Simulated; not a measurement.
## CrN, response to strain

Start from CrN (space group Pmmn, No. 59; antiferromagnetic (moments cancel)). This is a distorted variant of rock salt, not one of the known phases of CrN (rock salt, and orthorhombic Pnma at low temperature).

```yaml
crystal:
  lattice:
    - [2.96529, 0.00000, 0.00000]
    - [0.00000, 4.01350, 0.00000]
    - [0.00000, 0.00000, 5.62258]
  atoms:
    - { symbol: Cr, position: [0.50000, 0.50000, 0.84930] }
    - { symbol: Cr, position: [0.00000, 0.00000, 0.15070] }
    - { symbol: Cr, position: [0.50000, 0.50000, 0.34930] }
    - { symbol: Cr, position: [0.00000, 0.00000, 0.65070] }
    - { symbol: N, position: [0.00000, 0.50000, 0.10543] }
    - { symbol: N, position: [0.50000, 0.00000, 0.89457] }
    - { symbol: N, position: [0.50000, 0.00000, 0.39457] }
    - { symbol: N, position: [0.00000, 0.50000, 0.60543] }
```

Cartesian axes are those of the cell as printed.

Strains are applied to the cell and any free atomic positions relax; under biaxial strain the out-of-plane vector relaxes too.

All numbers come from PBEsol, PAW, 420 eV (scalar-relativistic without spin-orbit coupling).

Notes on the quantities. pressure: mean of the normal stresses, compression positive.

```csv
case,largest site moment,volume per atom,pressure
base,1.87 μB,8.36 Å³,0.0 GPa
"biaxial strain +2.58 %, plane normal [001], relaxed out of plane",1.96 μB,8.65 Å³,-9.0 GPa
"biaxial strain +3.70 %, plane normal [001], relaxed out of plane",2.00 μB,8.78 Å³,-12.6 GPa
isotropic strain −4.87 %,1.41 μB,7.20 Å³,57.2 GPa
```

Other magnetic orders, which the real material may have, were not ruled out. Without a gap, meshes like the base's 15×11×8 leave anisotropic stresses uncertain by several tenths of a GPa, and small strain energies with them. Stability against distortions was not tested. Seeded moments were not kept for the base.
